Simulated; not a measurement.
Structures of equal composition on the (110) surface of bcc Nb: a layer of Mn in place of the second plane; a layer of Mn in place of the third plane. The slabs share one bottom face, and each structure is named by its start. These are constructed structures in small cells; real faces may alloy, dewet or reconstruct in larger ones, and not all known structures of the face are among them. Slabs of about 11 Å with all that they carry, Fermi-Dirac smearing of 0.1 eV. Bottom of the slabs: a bare face, its two planes held. Relaxed from the named starts with such symmetry as they have, on meshes of like density; energies extrapolated to zero smearing; no spin-orbit coupling, no U. Spin-polarised runs, if any, are marked in brackets, and their order is one that fits the cell; the others ran without spin.

Computed with PBE (plane waves to 420 eV, PAW).

### Question
Order them by energy per 1x1 cell (lowest first) at the level PBE.

### Answer
a layer of Mn in place of the third plane (0.000 eV [spin, 0.5 μB a cell]), a layer of Mn in place of the second plane (0.089 eV [spin, 0.6 μB a cell])
